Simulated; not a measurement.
Consider BN in the zinc blende structure (space group F-43m, No. 216; a = 3.6247 Å). Axes: x, y, z lie along the cube axes.

Computed with an electronic-structure code, PBE, PAW, cutoff 420 eV, without spin-orbit coupling.

For the base:

* **Valence-band top at Γ**: 0.00, 0.00, 0.00 eV

The change: compressive biaxial strain of 3.00 % in the plane normal to [001], as in epitaxy on a mismatched substrate; the out-of-plane cell vector and the atoms relax.

Q: Estimate the effect on the out-of-plane strain and valence-band top at Γ.

A: The out-of-plane strain is +1.28 %; the valence-band top at Γ (three highest levels, from the VBM) goes from 0.00, 0.00, 0.00 eV to 0.00, 0.00, -0.47 eV.

The levels and masses belong to the bands next to the band gap. Stability against distortions was not tested.
